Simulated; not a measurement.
# fcc Rh (0 0 1) on rock-salt MgO (0 0 1) (film strained to the substrate, started from cuts of the bulks and a machine-learned relaxation; slabs Mg32O32 and Rh30, which can lie off the formulas)

A periodic stack without vacuum, fcc Rh (0 0 1) on rock-salt MgO (0 0 1) (film strained to the substrate, started from cuts of the bulks and a machine-learned relaxation; slabs Mg32O32 and Rh30, which can lie off the formulas): substrate slab Mg32O32, film Rh30, surface cells [[2, 0], [2, 2]] and [[-3, -1], [-1, -2]], film strained by -0.7 and -0.7 %, outermost planes MgO/MgO and Rh/Rh as cut, which need not be the usual terminations and can put a slab off its formula.

The start was prepared with a machine-learned potential, and the result is one local minimum, with the in-plane cell held and forces under 0.04 eV/Å; the film can end far from its bulk form.

Method: PBE (plane waves to 420 eV, PAW). Scalar-relativistic, without spin–orbit coupling; the runs are not spin-polarised; PBE gaps are too small against experiment. Its k-point mesh 5×5×1, Fermi–Dirac width 0.05 eV.

```
Property                                                                                   Result
--------------------------------------------------------------------------------  ---------------
interface area                                                                            36.2 Å²
period                                                                                    29.76 Å
heights between the nearest atoms of the two slabs at the two interfaces          2.34 and 2.44 Å
Mg–Rh contacts across the interfaces within 1.22 times the sum of covalent radii  19, mean 3.09 Å
O–Rh contacts across the interfaces within 1.22 times the sum of covalent radii    3, mean 2.46 Å
hole barrier (PBE)                                                                        1.77 eV
electron barrier (PBE)                                                                    2.69 eV
```

```yaml
crystal:
  lattice:
    - [6.01552, -0.00001, -0.00811]
    - [-0.00002, 6.01549, -0.02146]
    - [-1.04321, 2.39891, 29.75030]
  atoms:
    - { symbol: Mg, position: [0.02617, 0.94771, 0.11535] }
    - { symbol: Mg, position: [0.52702, 0.94925, 0.11532] }
    - { symbol: Mg, position: [0.02638, 0.44733, 0.11528] }
    - { symbol: Mg, position: [0.52766, 0.44953, 0.11534] }
    - { symbol: Mg, position: [0.75968, 0.22220, 0.04260] }
    - { symbol: Mg, position: [0.25987, 0.22144, 0.04306] }
    - { symbol: Mg, position: [0.76831, 0.72989, 0.04277] }
    - { symbol: Mg, position: [0.26732, 0.73052, 0.04292] }
    - { symbol: Mg, position: [0.05244, 0.89398, 0.25828] }
    - { symbol: Mg, position: [0.55241, 0.89395, 0.25828] }
    - { symbol: Mg, position: [0.05243, 0.39405, 0.25833] }
    - { symbol: Mg, position: [0.55244, 0.39407, 0.25833] }
    - { symbol: Mg, position: [0.78951, 0.17186, 0.18677] }
    - { symbol: Mg, position: [0.28966, 0.17185, 0.18675] }
    - { symbol: Mg, position: [0.78973, 0.67063, 0.18678] }
    - { symbol: Mg, position: [0.28963, 0.67066, 0.18674] }
    - { symbol: Mg, position: [0.07827, 0.83993, 0.40138] }
    - { symbol: Mg, position: [0.57776, 0.83990, 0.40137] }
    - { symbol: Mg, position: [0.07831, 0.33934, 0.40139] }
    - { symbol: Mg, position: [0.57787, 0.33929, 0.40136] }
    - { symbol: Mg, position: [0.81526, 0.11674, 0.32984] }
    - { symbol: Mg, position: [0.31518, 0.11678, 0.32978] }
    - { symbol: Mg, position: [0.81527, 0.61687, 0.32983] }
    - { symbol: Mg, position: [0.31518, 0.61686, 0.32984] }
    - { symbol: Mg, position: [0.09782, 0.78500, 0.54527] }
    - { symbol: Mg, position: [0.60314, 0.77873, 0.54551] }
    - { symbol: Mg, position: [0.10488, 0.29137, 0.54540] }
    - { symbol: Mg, position: [0.61063, 0.28454, 0.54544] }
    - { symbol: Mg, position: [0.84085, 0.06185, 0.47307] }
    - { symbol: Mg, position: [0.34123, 0.06304, 0.47229] }
    - { symbol: Mg, position: [0.84051, 0.56224, 0.47278] }
    - { symbol: Mg, position: [0.34089, 0.56281, 0.47306] }
    - { symbol: O, position: [0.77613, 0.20150, 0.11524] }
    - { symbol: O, position: [0.27687, 0.20180, 0.11505] }
    - { symbol: O, position: [0.77724, 0.69548, 0.11522] }
    - { symbol: O, position: [0.27703, 0.69530, 0.11498] }
    - { symbol: O, position: [0.01294, 0.97152, 0.04589] }
    - { symbol: O, position: [0.51406, 0.97887, 0.04576] }
    - { symbol: O, position: [0.01253, 0.46995, 0.04097] }
    - { symbol: O, position: [0.51699, 0.48360, 0.04063] }
    - { symbol: O, position: [0.80242, 0.14383, 0.25826] }
    - { symbol: O, position: [0.30243, 0.14383, 0.25828] }
    - { symbol: O, position: [0.80245, 0.64423, 0.25824] }
    - { symbol: O, position: [0.30240, 0.64421, 0.25827] }
    - { symbol: O, position: [0.03974, 0.92130, 0.18657] }
    - { symbol: O, position: [0.53943, 0.92125, 0.18658] }
    - { symbol: O, position: [0.03976, 0.42110, 0.18693] }
    - { symbol: O, position: [0.53958, 0.42130, 0.18695] }
    - { symbol: O, position: [0.82809, 0.08968, 0.40129] }
    - { symbol: O, position: [0.32793, 0.08987, 0.40099] }
    - { symbol: O, position: [0.82817, 0.58947, 0.40158] }
    - { symbol: O, position: [0.32795, 0.58956, 0.40132] }
    - { symbol: O, position: [0.06507, 0.86667, 0.32978] }
    - { symbol: O, position: [0.56536, 0.86664, 0.32979] }
    - { symbol: O, position: [0.06506, 0.36699, 0.32977] }
    - { symbol: O, position: [0.56538, 0.36700, 0.32977] }
    - { symbol: O, position: [0.85391, 0.03290, 0.54404] }
    - { symbol: O, position: [0.35730, 0.03611, 0.54985] }
    - { symbol: O, position: [0.85228, 0.53498, 0.54191] }
    - { symbol: O, position: [0.35284, 0.53811, 0.54362] }
    - { symbol: O, position: [0.09296, 0.81524, 0.47295] }
    - { symbol: O, position: [0.58838, 0.81468, 0.47287] }
    - { symbol: O, position: [0.09338, 0.31003, 0.47305] }
    - { symbol: O, position: [0.58906, 0.30983, 0.47294] }
    - { symbol: Rh, position: [0.31296, 0.29506, 0.69744] }
    - { symbol: Rh, position: [0.91001, 0.50209, 0.69742] }
    - { symbol: Rh, position: [0.11401, 0.89885, 0.69762] }
    - { symbol: Rh, position: [0.70578, 0.09773, 0.69735] }
    - { symbol: Rh, position: [0.51040, 0.70358, 0.69724] }
    - { symbol: Rh, position: [0.39269, 0.02427, 0.62840] }
    - { symbol: Rh, position: [0.99850, 0.22354, 0.63735] }
    - { symbol: Rh, position: [0.19879, 0.61979, 0.63626] }
    - { symbol: Rh, position: [0.80198, 0.82336, 0.63515] }
    - { symbol: Rh, position: [0.60047, 0.42333, 0.63621] }
    - { symbol: Rh, position: [0.33354, 0.24945, 0.82742] }
    - { symbol: Rh, position: [0.93455, 0.45043, 0.82738] }
    - { symbol: Rh, position: [0.13395, 0.84929, 0.82741] }
    - { symbol: Rh, position: [0.73394, 0.05131, 0.82749] }
    - { symbol: Rh, position: [0.53532, 0.64981, 0.82701] }
    - { symbol: Rh, position: [0.42138, 0.97461, 0.76226] }
    - { symbol: Rh, position: [0.02284, 0.17526, 0.76171] }
    - { symbol: Rh, position: [0.22250, 0.57453, 0.76205] }
    - { symbol: Rh, position: [0.82156, 0.77649, 0.76213] }
    - { symbol: Rh, position: [0.62318, 0.37452, 0.76198] }
    - { symbol: Rh, position: [0.35634, 0.19969, 0.95184] }
    - { symbol: Rh, position: [0.96417, 0.40597, 0.95818] }
    - { symbol: Rh, position: [0.15649, 0.80525, 0.95129] }
    - { symbol: Rh, position: [0.75738, 0.00215, 0.95358] }
    - { symbol: Rh, position: [0.54938, 0.59582, 0.95855] }
    - { symbol: Rh, position: [0.44917, 0.92096, 0.89208] }
    - { symbol: Rh, position: [0.04277, 0.12987, 0.89192] }
    - { symbol: Rh, position: [0.24638, 0.52503, 0.89149] }
    - { symbol: Rh, position: [0.84241, 0.72252, 0.89205] }
    - { symbol: Rh, position: [0.64836, 0.32929, 0.89204] }
```
